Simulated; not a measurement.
# Pd under a change: tensor shear ε_xy = +0.86 %

Base system: Pd in the fcc (Cu type) structure (space group Fm-3m, No. 225; a = 3.945 Å; relaxed with 0.1 eV smearing). Axes: x, y, z lie along the cube axes.

Now apply this change: a pure shear with ε_xy = ε_yx = 0.0086; the atoms relax in the strained cell.

All numbers come from PBE, no SOC. Settings: 29×29×29 k-points, 0.1 eV Fermi–Dirac smearing.

The volume per atom remains 15.35 Å³ and the space group becomes Immm (No. 71) (base: Fm-3m (No. 225)). The energy goes up by 1.0 meV/atom and the pressure (mean of the normal stresses, compression positive) is still 0.0 GPa. The band gap stays zero and the stress (xx, yy, zz, yz, xz, xy; compression positive) is (0.1, 0.1, 0.0, 0.0, 0.0, -1.3) GPa.

Stability against distortions was not tested. All final runs are without spin polarisation.
